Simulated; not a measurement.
The parent structure is TaC in the rock salt structure (space group Fm-3m, No. 225; a = 4.4400 Å).

Modification: a hydrostatic pressure of 2.1 GPa.

Levels (PAW): PBEsol (420 eV, no SOC); r2SCAN (500 eV, no SOC).

The geometry is relaxed with PBEsol.

```
Quantity          Result
---------------  -------
PBEsol pressure  2.1 GPa
```

With r2SCAN at the same geometry, the pressure increases by 5.35 GPa, from 2.1 GPa to 7.4 GPa.

Single points use the geometry relaxed with PBEsol. Their cutoffs differ, which shifts pressures a little. Load acts through the strain it causes; cell and atoms are relaxed under it. No phonon test of stability was made. The final runs are not spin-polarised. An odd electron count without spin: TaC.
